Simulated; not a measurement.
# KZnF3, response to strain

Base system: KZnF3 in the cubic perovskite structure (space group Pm-3m, No. 221; a = 4.1275 Å). Axes: x, y, z lie along the cube axes.

Strains are applied to the cell and any free atomic positions relax; under biaxial strain the out-of-plane vector relaxes too.

Level of theory: plane-wave PAW DFT at the PBE level (unnamed code 420 eV), spin-orbit coupling left out.

Notes on the quantities. energy relative to the base: free energy F.

```csv
"biaxial strain, plane normal [111], relaxed out of plane (%)",energy relative to the base (meV/atom)
-2.5,6.8
-2,4.3
-1.5,2.4
-1,?
-0.5,0.3
0,0.0
```

### Question
Fit ΔE = Aε² + Bε³ (ε in %) to the rows shown and predict the withheld row.

### Answer
Least squares on the printed values gives A = 1.04 and B = -0.020 meV/atom (largest residual 0.0 meV/atom); this predicts 1.1 meV/atom, and the run gives 1.1 meV/atom, in agreement.

No phonon test of stability was made. Many cubic perovskites are stable only at high temperature; tilts and polar distortions were not tested.
